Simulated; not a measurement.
## Hypothetical P6_3/mmc SiS2, element substitutions

Start from SiS2 in the 2H-MoS2 type structure (space group P6_3/mmc, No. 194; a hypothetical phase, not in the database extracts checked; layered, stacked along the Cartesian z axis).

```xyz
6
Lattice="3.1791 0.0000 0.0000 -1.5896 2.7532 0.0000 0.0000 0.0000 11.3163" Properties=species:S:1:pos:R:3 pbc="T T T"
Si     0.0000     1.8355     2.8291
Si     1.5896     0.9177     8.4872
S      0.0000     1.8355     7.0337
S      1.5896     0.9177     1.3755
S      1.5896     0.9177     4.2826
S      0.0000     1.8355     9.9407
```

Each row replaces one element on all its sites; cell and atoms are relaxed.

Calculations: PBEsol-D3(BJ)/PAW, without spin-orbit coupling, earlier PAW set.

```csv
variant,c/a ratio,volume per atom
base,3.560,16.51 Å³
S → P,2.934,14.19 Å³
Si → P,3.910,16.29 Å³
Si → Pt,3.015,16.40 Å³
```

Whether these cells are dynamically stable was not tested. As relaxed here, SiP2, PS2 and PtS2 are hypothetical phases, not in the database extracts checked. The final runs are not spin-polarised. SiP2 changed shape or symmetry markedly on relaxing and may have left the parent's structure type. PtS2 has a high density of states at the Fermi level and may be magnetic at this level.
